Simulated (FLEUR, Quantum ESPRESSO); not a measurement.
Code comparison for TmMg2 (Fd-3m, 6 atoms in the cell)

Self-consistent single point.

```yaml
crystal:
  lattice:
    - [0.00000, 4.12464, 4.12464]
    - [4.12464, 0.00000, 4.12464]
    - [4.12464, 4.12464, 0.00000]
  atoms:
    - { symbol: Tm, position: [0.25000, 0.25000, 0.25000], spin: 2.0 }
    - { symbol: Tm, position: [0.00000, 0.00000, 0.00000], spin: 2.0 }
    - { symbol: Mg, position: [0.62500, 0.12500, 0.62500] }
    - { symbol: Mg, position: [0.62500, 0.62500, 0.62500] }
    - { symbol: Mg, position: [0.12500, 0.62500, 0.62500] }
    - { symbol: Mg, position: [0.62500, 0.62500, 0.12500] }
```
(The spins are starting values, not results.)

All programs got the same cell, k-point mesh and kind of occupations, and a ferromagnetic start on Tm, though not of the same size (FLEUR started from 1.0 μB per Tm, Quantum ESPRESSO from the 2.0 typed above) (in FLEUR's words: jspins = 2; fermiSmearingEnergy = 0.00734986 Htr; mesh (inpgen div1-3) = 4 4 4); potentials, basis and cutoffs are each program's usual ones.

```
code                                                                                     model  size of the net moment (μB/atom)           cutoff
----------------  ----------------------------------------------------------------------------  --------------------------------  ---------------
FLEUR             LDA (Perdew-Zunger), all-electron FLAPW (FLEUR), scalar-relativistic valence                              0.40  Kmax 3.9 1/bohr
Quantum ESPRESSO                        LDA (PZ), SSSP 1.1.2 efficiency (PBE) pseudopotentials                              0.00            50 Ry
```

The starting cell comes from a database of computed structures (which also holds hypothetical and non-ambient phases and stackings), without a prior relaxation at this level. Its lattice was rescaled by a random factor within 2.5 % of one. On FLEUR's run: Spin-orbit coupling is off. The magnetic order is the one reached from its ferromagnetic start; others were not searched systematically. With U or open f shells several self-consistent states can exist. The f electrons are in the valence without U or exact exchange, which can misplace them near the Fermi level. Spin-orbit terms, which matter for f shells, are left out. Values depend on the basis (sphere radii, cutoffs, local orbitals), which need not be converged.

Question: Why do the programs differ, and what cannot be compared?

Answer: The two runs converged on different states: FLEUR's is ferromagnetic, with about 1.2 μB on each Tm, while Quantum ESPRESSO's lost its moments altogether and is non-magnetic. Neither was shown to be the ground state. So the gap between their moments does not measure how well the programs agree for one state. With an open f shell, the state reached can depend on the starting moments and the path to self-consistency. The potentials and bases differ too, and these runs do not separate the causes. The valence holds different numbers of electrons (FLEUR 86, Quantum ESPRESSO 54). The zero of total energies and Fermi levels follows the potentials and each program's conventions, so they are not compared here. FLEUR treats all electrons, but the usual bases taken here (sphere radii, linearisation, local orbitals, empty states) were not tested for convergence, so the values are no reference for the others. Site moments depend on each program's spheres or projections; the total moment of the cell does not.

Left out of this page: unnamed code (with a known weakness of the program); GPAW (failed or unconverged); Elk (stopped by limits of time or memory).
